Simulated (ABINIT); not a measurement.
ABINIT is run on Hg (C2/m, 1 atom in the cell), and the run fails. The aim is a self-consistent single point with DFT, PBEsol, plane waves, norm-conserving pseudopotentials (PseudoDojo nc-sr-04 PBEsol standard).

Cell that was meant: a = 3.4778 Å, b = 3.4778 Å, c = 3.6501 Å, α = 111.55°, β = 111.55°, γ = 103.04°.

Part of the input:

```
shiftk 0 0 0
nstep 80
tolvrs 1.0e-11
toldfe 1.0e-08
prtwf 0
prtden 0
enunit 1
```

Output (repeated stretches shortened):

```
 Netcdf library supports MPI-IO
-instrng: 29 lines of input have been read from file run.abi

 For atom type 1, psp file is ./Hg.upf

 inpspheads: deduce mpsang = 4, n1xccc = 2501.

=======================================================
 invars1m : enter jdtset= 0
 ingeo: takes atomic coordinates from input array xcart

--- !COMMENT
src_file: m_symfind.F90
src_line: 823
message: |
    The tolerance on symmetries =   1.000E-05 is bigger than 1.0e-8.
    In order to avoid spurious effects, the atomic coordinates have been
    symmetrized before storing them in the dataset internal variable.
    So, do not be surprised by the fact that your input variables (xcart, xred, ...)
    do not correspond exactly to the ones echoed by ABINIT, the latter being used to do the calculations.
    This is not a problem per se.
    Still, in order to avoid this symmetrization (e.g. for specific debugging/development), decrease tolsym to 1.0e-8 or lower,
    or (much preferred) use input primitive vectors that are accurate to better than 1.0e-8.
    This message will only be printed once, even if there are other datasets where tolsym is bigger than 1.0e-8.
...

 symlatt: the Bravais lattice is mC (one-face-centered monoclinic)
 symspgr: spgroup=  12  C2/m   (=C2h^3)
 Perdew, Burke & Ernzerhof SOL
 J. P. Perdew, A. Ruzsinszky, G. I. Csonka, O. A. Vydrov, G. E. Scuseria, L. A. Constantin, X. Zhou, and K. Burke, Phys. Rev. Lett. 100, 136406 (2008)
 Perdew, Burke & Ernzerhof SOL
 J. P. Perdew, A. Ruzsinszky, G. I. Csonka, O. A. Vydrov, G. E. Scuseria, L. A. Constantin, X. Zhou, and K. Burke, Phys. Rev. Lett. 100, 136406 (2008)

--- !ERROR
src_file: m_invars2.F90
src_line: 3384
mpi_rank: 0
message: |
    Only one of the tolXXX variables may be defined at once.
    Action: check values of tolvrs, toldfe, tolrff and toldff.
...

 abinit_abort: decision taken to exit. Check above messages for more info
Abort(13) on node 0 (rank 0 in comm 0): application called MPI_Abort(MPI_COMM_WORLD, 13) - process 0

--- !ERROR
src_file: m_invars2.F90
src_line: 3384
mpi_rank: 0
message: |
    Only one of the tolXXX variables may be defined at once.
    Action: check values of tolvrs, toldfe, tolrff and toldff.
...
```

Question: Read the log: what does the program object to, and what is the fix?

Answer: The fault is two stopping criteria at once. The program does not take these two tolerances for the self-consistent loop together. To fix it, keep one tolerance. The program stopped before any SCF iteration.

The sound input it was made from differs as follows (other fixes are possible):
```diff
-toldfe 1.0e-08
```

With that input, the run converged in 10 iterations: free energy E − TS -4531.92 eV; pressure -2.44 GPa (DFT, PBEsol, plane waves, norm-conserving pseudopotentials (PseudoDojo nc-sr-04 PBEsol standard)).

On the sound input: the starting cell comes from a database of computed structures (which also holds hypothetical and non-ambient phases and stackings), without a prior relaxation at this level. Its lattice was rescaled by a random factor within 2.5 % of one. Spin-orbit coupling is off.
